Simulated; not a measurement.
**AgBr, pressure series**

Consider AgBr in the rock salt structure (space group Fm-3m, No. 225; a = 5.841 Å).

Cell and atoms are relaxed at each pressure.

Levels (PAW): PBE (420 eV, no spin-orbit coupling); r2SCAN (500 eV, no spin-orbit coupling).

The base cell above is that of PBE; each level relaxes its own structures.

| case | band gap, PBE | band gap, r2SCAN |
|---|---|---|
| pressure −2 GPa | 0.72 eV | 1.30 eV |
| pressure −1 GPa | 0.70 eV | … |
| pressure 0.3 GPa | 0.69 eV | … |
| pressure 0.7 GPa | 0.68 eV | … |
| pressure 1.5 GPa | 0.68 eV | 1.29 eV |
| pressure 3 GPa | 0.67 eV | 1.30 eV |
| pressure 5 GPa | 0.67 eV | … |
| pressure 7.5 GPa | 0.67 eV | 1.33 eV |
| pressure 10 GPa | 0.68 eV | 1.35 eV |

Question: What belongs in the blanks?

Answer: 
- pressure −1 GPa, band gap, r2SCAN: 1.29 eV
- pressure 0.3 GPa, band gap, r2SCAN: 1.29 eV
- pressure 0.7 GPa, band gap, r2SCAN: 1.29 eV
- pressure 5 GPa, band gap, r2SCAN: 1.31 eV

PBE lies below r2SCAN in every row, by roughly 0.6 eV to 0.7 eV. They disagree on the order of several pairs, such as pressure 3 GPa and pressure −1 GPa.

Load acts through the strain it causes; cell and atoms are relaxed under it. Whether these cells are dynamically stable was not tested. No other phases were tried under pressure.
